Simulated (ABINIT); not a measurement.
# A self-consistent single point of a sheet of ZrSe₂ (3 atoms in the cell) with ABINIT

Computed with PBEsol, PAW (JTH v2.0 PBE PAW, files made for PBE) (plane waves; ABINIT).

Input as run:

```
# ZrSe2, JTH v2.0 PBE PAW
pp_dirpath "./"
pseudos "Zr.GGA_PBE-JTH.xml, Se.GGA_PBE-JTH.xml"
acell 3*1.0
rprim
         7.2047773817    0.0000000000    0.0000000000
        -3.6023886908    6.2395203950    0.0000000000
         0.0000000000    0.0000000000   32.3140710667
natom 3
ntypat 2
znucl 40 34
typat 1 2 2
xred
        -0.0064800000   -0.0101330000    0.5013930000
         0.3409040000    0.6728410000    0.5895290000
         0.6655760000    0.3372920000    0.4090790000
ecut 20
pawecutdg 40
pawxcdev 0
ixc -116133
occopt 6
tsmear 0.2 eV
nband 17
kptopt 1
ngkpt 4 4 1
nshiftk 1
shiftk 0 0 0
nstep 50
toldfe 1.0e-09
diemac 20
prtwf 0
prtden 0
prtvol 1
```

The program printed (abridged):

```
 Symmetries : space group P1 (#  1); Bravais aP (primitive triclinic)

 -outvars: echo values of preprocessed input variables --------
            acell      1.0000000000E+00  1.0000000000E+00  1.0000000000E+00 Bohr
           diemac      2.00000000E+01
             ecut      2.00000000E+01 Hartree
              ixc     -116133
         kptrlatt        4    0    0      0    4    0      0    0    1
          kptrlen      2.88191095E+01
            natom           3
            nband          17
            ngfft          30      30     135
          ngfftdg          45      45     192
             nkpt          10
            nstep          50
             nsym           1
           ntypat           2
           occopt           6
        pawecutdg      4.00000000E+01 Hartree
         pawxcdev           0
            rprim      7.2047773817E+00  0.0000000000E+00  0.0000000000E+00
                      -3.6023886908E+00  6.2395203950E+00  0.0000000000E+00
                       0.0000000000E+00  0.0000000000E+00  3.2314071067E+01
          spgroup           1
           toldfe      1.00000000E-09 Hartree
           tsmear      7.34986508E-03 Hartree
            typat      1  2  2
           useylm           1
             xred     -6.4800000000E-03 -1.0133000000E-02  5.0139300000E-01
                       3.4090400000E-01  6.7284100000E-01  5.8952900000E-01
                       6.6557600000E-01  3.3729200000E-01  4.0907900000E-01
            znucl       40.00000   34.00000

== DATASET  1 ==================================================================

 Real(R)+Recip(G) space primitive vectors, cartesian coordinates (Bohr,Bohr^-1):
 R(1)=  7.2047774  0.0000000  0.0000000  G(1)=  0.1387968  0.0801344  0.0000000
 R(2)= -3.6023887  6.2395204  0.0000000  G(2)=  0.0000000  0.1602687  0.0000000
 R(3)=  0.0000000  0.0000000 32.3140711  G(3)=  0.0000000  0.0000000  0.0309463
 Unit cell volume ucvol=  1.4526582E+03 bohr^3
 Angles (23,13,12)=  9.00000000E+01  9.00000000E+01  1.19999999E+02 degrees

 Coarse grid specifications (used for wave-functions):

 getcut: wavevector=  0.0000  0.0000  0.0000  ngfft=  30  30 135
         ecut(hartree)=     20.000   => boxcut(ratio)=   2.05984

 Fine grid specifications (used for densities):

 getcut: wavevector=  0.0000  0.0000  0.0000  ngfft=  45  45 192
         ecut(hartree)=     40.000   => boxcut(ratio)=   2.08696

   1.87172840E+03                                ecore*ucvol(ha*bohr**3)

_setup2: Arith. and geom. avg. npw (full set) are    6204.688    6204.655

--- !BeginCycle
solver: {iscf: 17, nstep: 50, nline: 4, wfoptalg: 10, }
tolerances: {toldfe: 1.00E-09, }
...

     iter   Etot(hartree)      deltaE(h)  residm     nres2
 ETOT  1  -66.792454320460    -6.679E+01 6.363E-02 1.176E+01
 ETOT  2  -66.811993891956    -1.954E-02 6.275E-03 1.912E+00
 ETOT  3  -66.808268034619     3.726E-03 6.565E-04 2.749E-01
 ETOT  4  -66.808056053753     2.120E-04 1.626E-03 1.292E-02
 ETOT  5  -66.807954499255     1.016E-04 2.403E-04 3.185E-03
 ETOT  6  -66.807854932937     9.957E-05 6.288E-04 1.238E-03
   [... 15 lines left out ...]
 ETOT 22  -66.807795253534    -3.162E-09 3.181E-06 6.245E-10
 ETOT 23  -66.807795255071    -1.538E-09 7.432E-07 3.362E-10
 ETOT 24  -66.807795256379    -1.308E-09 2.048E-06 7.914E-11
 ETOT 25  -66.807795256647    -2.684E-10 4.779E-07 1.510E-11
 ETOT 26  -66.807795256685    -3.823E-11 1.319E-06 4.216E-12

 At SCF step   26, etot is converged :
  for the second time, diff in etot=  3.823E-11 < toldfe=  1.000E-09

 Cartesian components of stress tensor (hartree/bohr^3)
  sigma(1 1)=  1.70706038E-05  sigma(3 2)=  2.99829165E-06
  sigma(2 2)=  2.13254875E-05  sigma(3 1)=  7.31064896E-06
  sigma(3 3)=  1.26666401E-06  sigma(2 1)= -2.74212744E-06

 ----iterations are completed or convergence reached----

 reduced coordinates (array xred) for    3 atoms
      -0.006480000000     -0.010133000000      0.501393000000
       0.340904000000      0.672841000000      0.589529000000
       0.665576000000      0.337292000000      0.409079000000
 cartesian forces (eV/Angstrom) at end:
    1      0.01905501377895    -0.04260057750651    -0.47756201445484
    2     -0.10313205164651    -0.01662829067281     0.24196352354699
    3      0.08407703786756     0.05922886817932     0.23559849090785
 frms,max,avg= 2.0160084E-01 4.7756201E-01  -2.071E-05  2.633E-05 -6.675E-05 e/A
 length scales=  1.000000000000  1.000000000000  1.000000000000 bohr
              =  0.529177208590  0.529177208590  0.529177208590 angstroms
 Fermi (or HOMO) energy (hartree) =  -0.08109   Average Vxc (hartree)=  -0.15106
 Eigenvalues (hartree) for nkpt=  10  k points:
 kpt#   1, nband= 17, wtk=  0.06250, kpt=  0.0000  0.0000  0.0000 (reduced coord)
  -1.90914   -1.10362   -1.09908   -1.09899   -0.57008   -0.53433   -0.24236   -0.19178
  -0.19074   -0.13233   -0.09579   -0.09518   -0.05540   -0.05419   -0.02920    0.07165
   0.07376
      occupation numbers for kpt#   1
   2.00000    2.00000    2.00000    2.00000    2.00000    2.00000    2.00000    2.00000
   2.00000    2.00000    2.01600    2.02072   -0.00001   -0.00000    0.00000    0.00000
   0.00000
 prteigrs : prtvol=0 or 1, do not print more k-points.

--- !EnergyTerms
comment             : Components of total free energy in Hartree
kinetic             :  1.88709233535889E+01
hartree             :  1.29857401270523E+02
xc                  : -1.92174517195160E+01
Ewald energy        :  7.33106292642175E+01
psp_core            :  1.28848503774429E+00
local_psp           : -2.88466663230539E+02
spherical_terms     :  1.75487341468121E+01
internal            : -6.68079418771693E+01
'-kT*entropy'       :  1.46991460093350E-04
total_energy        : -6.68077948857092E+01
total_energy_eV     : -1.81793255147518E+03
...

-Cartesian components of stress tensor (GPa)         [Pressure= -3.8897E-01 GPa]
- sigma(1 1)=  5.02234419E-01  sigma(3 2)=  8.82127711E-02
- sigma(2 2)=  6.27417398E-01  sigma(3 1)=  2.15086682E-01
- sigma(3 3)=  3.72665356E-02  sigma(2 1)= -8.06761612E-02

 Calculation completed.
```

The run converged in 26 iterations.

The starting cell was generated: these elements placed on a structure prototype, without a prior relaxation; it need not be a known phase or ordering of this composition. Its atoms were displaced at random. The potentials were made for another functional than the one used.

Cost on one core of a shared machine: roughly 60 s.
